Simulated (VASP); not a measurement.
## AlN: energy against volume

AlN (zinc blende, F-43m, 10.656 Å³/atom and stress up to 0.12 GPa in the relaxed cell, cube axes along x, y and z) under an equal strain ε along all three axes. PBE in VASP (plane waves, PAW), 600 eV, 12×12×12 Γ-centred mesh, Gaussian smearing 0.05 eV; ions are relaxed, or left where forces stay under 0.02 eV/Å, within the symmetry of each cell.

Here V stands for volume and E for E less E0.

| volume (Å³/atom) | E less E0 (meV/atom) | pressure (GPa) |
|---|---|---|
| 10.029 | 25.00 | 13.13 |
| 10.184 | 13.92 | 9.50 |
| 10.339 | 6.15 | 6.09 |
| 10.497 | 1.57 | 2.89 |
| 10.656 | 0.00 | -0.12 |
| 10.817 | 1.35 | -2.94 |
| 10.979 | 5.46 | -5.57 |
| 11.143 | 12.25 | -8.05 |
| 11.308 | 21.57 | -10.36 |
| 11.644 | ? | ? |

Question: Fit E against V with the third-order Birch-Murnaghan form, a cubic in V^(-2/3), and predict the withheld value at V = 11.644.

Answer: With u = V^(-2/3) - 0.207, the rows have u = 0.008028, 0.005841, 0.003708, 0.001588, -0.000492, -0.002546, -0.004562, -0.006553, -0.008508. Least squares gives E = 0.102 + 379.06·u + 340109·u² - 114634·u³. Residuals (row less fit): -0.005, 0.023, -0.028, 0.009, 0.002, 0.007, -0.002, -0.005, 0.003; standard error 0.017 (degrees of freedom: 5). Its minimum lies at u = -0.000557, so V0 = (0.206443)^(-3/2) = 10.66. There d²E/du² = 680600 and d³E/du³ = -687800, so B0 = (4/9) × 10.66^(-7/3) × 680600 × 0.160218 = 194 GPa (the last factor turns the table's units into GPa). At the withheld row, u = -0.012345, so E = 0.102 + 379.06 × (-0.012345) + 340109 × (-0.012345)² - 114634 × (-0.012345)³ = 47.470 meV/atom. The calculation gives 47.36 meV/atom, 0.110 meV/atom below the prediction (0.2 % of the range of E with the withheld row included). The row lies outside the fitted rows, so this is an extrapolation. From the scatter of the fitted rows alone, a prediction at this place has a standard error of 0.070 meV/atom, so the miss is 1.6 times that.

Other structures, which can take over under pressure, weren't tried. The same form fitted to the pressure column gives B0' = 4.0. AlN is here a metastable form; wurtzite is the usual one. Rows are the converged runs of the series near zero and its far end; series whose fitted rows scatter by over a few per cent of the range, as at a crossing or softening among them, aren't shown in this form.
